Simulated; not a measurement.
Here is the system:

End structure of the (111) surface of polar orthorhombic HfO2 (a metastable polymorph) in its 1x1 cell (cut with top plane O, bottom plane 2 O), relaxed from an ideal cut (the real face may reconstruct), with unlike faces, outermost plane spacing 0.28 Å in the ideal cut, from a spin-polarised start:

```yaml
crystal:
  lattice:
    - [7.19152, 0.00000, 0.00000]
    - [3.57304, 6.39953, 0.00000]
    - [0.00000, 0.00000, 27.50000]
  atoms:
    - { symbol: O, position: [0.43039, 0.42991, 0.29788] }
    - { symbol: O, position: [0.05373, 0.33141, 0.30279] }
    - { symbol: O, position: [0.60226, 0.79217, 0.30401] }
    - { symbol: Hf, position: [0.37848, 0.21656, 0.33165] }
    - { symbol: Hf, position: [0.41490, 0.67755, 0.33342] }
    - { symbol: Hf, position: [0.89781, 0.64106, 0.33497] }
    - { symbol: O, position: [0.05766, 0.82438, 0.32172] }
    - { symbol: Hf, position: [0.94604, 0.14271, 0.34314] }
    - { symbol: O, position: [0.73978, 0.46131, 0.36171] }
    - { symbol: O, position: [0.26645, 0.00579, 0.36137] }
    - { symbol: O, position: [0.67158, 0.11214, 0.36278] }
    - { symbol: O, position: [0.19140, 0.44166, 0.37801] }
    - { symbol: O, position: [0.78744, 0.74168, 0.40471] }
    - { symbol: O, position: [0.39321, 0.65578, 0.40808] }
    - { symbol: O, position: [0.94734, 0.13515, 0.41850] }
    - { symbol: Hf, position: [0.73852, 0.49890, 0.43962] }
    - { symbol: Hf, position: [0.74916, 0.00508, 0.44151] }
    - { symbol: Hf, position: [0.26669, 0.94894, 0.44555] }
    - { symbol: O, position: [0.41443, 0.12543, 0.44277] }
    - { symbol: Hf, position: [0.27452, 0.46297, 0.44951] }
    - { symbol: O, position: [0.08213, 0.78016, 0.46767] }
    - { symbol: O, position: [0.60008, 0.32886, 0.46731] }
    - { symbol: O, position: [0.01189, 0.43053, 0.47303] }
    - { symbol: O, position: [0.54069, 0.74364, 0.48501] }
    - { symbol: O, position: [0.13152, 0.05166, 0.51405] }
    - { symbol: O, position: [0.73963, 0.97100, 0.51705] }
    - { symbol: O, position: [0.28419, 0.45907, 0.52801] }
    - { symbol: Hf, position: [0.07867, 0.80967, 0.54648] }
    - { symbol: Hf, position: [0.09469, 0.31632, 0.54962] }
    - { symbol: Hf, position: [0.59881, 0.26793, 0.55651] }
    - { symbol: O, position: [0.75356, 0.43806, 0.55072] }
    - { symbol: Hf, position: [0.61450, 0.78041, 0.55885] }
    - { symbol: O, position: [0.42082, 0.09686, 0.57543] }
    - { symbol: O, position: [0.93979, 0.64272, 0.57737] }
    - { symbol: O, position: [0.35228, 0.74349, 0.58276] }
    - { symbol: O, position: [0.88183, 0.05286, 0.59421] }
    - { symbol: O, position: [0.46944, 0.36919, 0.62367] }
    - { symbol: O, position: [0.07140, 0.28169, 0.62276] }
    - { symbol: O, position: [0.62178, 0.77842, 0.63698] }
    - { symbol: Hf, position: [0.41305, 0.13271, 0.66150] }
    - { symbol: Hf, position: [0.42464, 0.64948, 0.65634] }
    - { symbol: Hf, position: [0.94961, 0.55268, 0.66100] }
    - { symbol: O, position: [0.09165, 0.74650, 0.66198] }
    - { symbol: Hf, position: [0.93343, 0.08726, 0.66566] }
    - { symbol: O, position: [0.74371, 0.43461, 0.68445] }
    - { symbol: O, position: [0.26142, 0.95967, 0.68529] }
    - { symbol: O, position: [0.69311, 0.05812, 0.69251] }
    - { symbol: O, position: [0.20388, 0.36942, 0.70160] }
```

Set-up: 48 atoms, Hf16O32, 11.1 Å thick at the start; mesh 4x4x1; 0.025 eV smearing; dipole correction on; all atoms relaxed; no symmetry held; spin-polarised from one start with parallel moments (other orders not tried), no spin-orbit, no U. The starting moment vanished.

Problem. Give the gap of the slab on its k-mesh at the level PBE.

Solution. 3.08 eV

Problem. Estimate the surface energy (mean of two unlike faces) that PBE returns for this input.

Solution. 1.16 J/m^2

Problem. Estimate the highest filled level below the top vacuum level that PBE returns for this input.

Solution. 6.91 eV
